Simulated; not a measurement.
Given:

```xyz
2
Lattice="0.1030 2.3323 2.3323 2.3323 0.1030 2.3323 2.3323 2.3323 0.1030" Properties=species:S:1:pos:R:3 pbc="T T T"
Ga     0.0109     0.0109     0.0109
N      1.1810     1.1810     1.1810
```

All values below come from PBE with spin-orbit coupling, rigid bands (plane waves, PAW). Condition of this run: uniaxial stress along [111] of -20 GPa (compression positive) (the target of the relaxation). Geometry: cell and atoms relaxed with PBEsol, then loaded as said.

### Question
Predict the electron conductivity mass at 300 K along the cubic axis x (n e² τ/σ_xx).

### Answer
0.142 mₑ, and the same along y and z. The tensor isn't isotropic, though: electrons are lighter along [111] than across it.

### Question
What conductivity effective mass do dilute holes have at 300 K along x (from σ_xx)?

### Answer
0.85 mₑ, and the same along y and z. Holes are much heavier along [111] than across it.

### Question
And the band gap?

### Answer
1.23 eV at this level; semilocal functionals usually fall short of the measured gap.

Rigid bands, one relaxation time for all states, no polarons. Geometry: cell and atoms relaxed with PBEsol.
